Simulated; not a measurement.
Start of a relaxation of Sc-slab on MoS2 (a run towards one local minimum of the spacing) (MoS2 trigonal-prismatic (1H); the planes next to the gap being S below and Sc above; layers strained to one cell):

```xyz
21
Lattice="5.4629 0.0000 0.0000 -2.7314 4.7310 0.0000 0.0000 0.0000 31.6700" Properties=species:S:1:pos:R:3 pbc="T T T"
S     -0.9105     4.7310     9.0000
S      1.8210     3.1540     9.0000
S     -0.9105     1.5770     9.0000
Mo     0.9105     1.5770    10.5600
Mo     0.9105     4.7310    10.5600
Mo    -1.8210     3.1540    10.5600
S     -0.9105     4.7310    12.1200
S      1.8210     3.1540    12.1200
S     -0.9105     1.5770    12.1200
Sc    -1.8210     3.1540    15.0200
Sc     0.9105     1.5770    15.0200
Sc     0.9105     4.7310    15.0200
Sc     0.0000     0.0000    17.5700
Sc     0.0000     3.1540    17.5700
Sc     2.7314     1.5770    17.5700
Sc    -1.8210     3.1540    20.1200
Sc     0.9105     1.5770    20.1200
Sc     0.9105     4.7310    20.1200
Sc     0.0000     0.0000    22.6700
Sc     0.0000     3.1540    22.6700
Sc     2.7314     1.5770    22.6700
```

These are PBE+D3(BJ) (plane waves to 420 eV, PAW) values and carry that method's errors. No spin–orbit coupling; the runs are not spin-polarised. Its k-point mesh 9×9×1, Fermi–Dirac width 0.05 eV. A dipole correction is on.

Held fixed: the whole cell; x and y of atoms 16, 17, 18, 19, 20, 21 are held; free forces relaxed under 0.012 eV/Å.

Q: What does it relax into, and how much energy is released?

A: The energy falls by 2.550 eV, and the end has space group P3m1, which the start had and the run cannot lower; the largest move of an atom within the cell is 0.621 Å (S7).

```xyz
21
Lattice="5.4629 0.0000 0.0000 -2.7314 4.7310 0.0000 0.0000 0.0000 31.6700" Properties=species:S:1:pos:R:3 pbc="T T T"
S     -0.9105     4.7310     9.5042
S      1.8210     3.1540     9.5042
S     -0.9105     1.5770     9.5042
Mo     0.9105     1.5770    11.0504
Mo     0.9105     4.7310    11.0504
Mo    -1.8210     3.1540    11.0504
S     -0.9105     4.7310    12.7410
S      1.8210     3.1540    12.7410
S     -0.9105     1.5770    12.7410
Sc    -1.8210     3.1540    14.5078
Sc     0.9105     1.5770    14.5078
Sc     0.9105     4.7310    14.5078
Sc     0.0000     0.0000    17.1517
Sc     0.0000     3.1540    17.1517
Sc     2.7314     1.5770    17.1517
Sc    -1.8210     3.1540    19.7662
Sc     0.9105     1.5770    19.7662
Sc     0.9105     4.7310    19.7662
Sc     0.0000     0.0000    22.3387
Sc     0.0000     3.1540    22.3387
Sc     2.7314     1.5770    22.3387
```
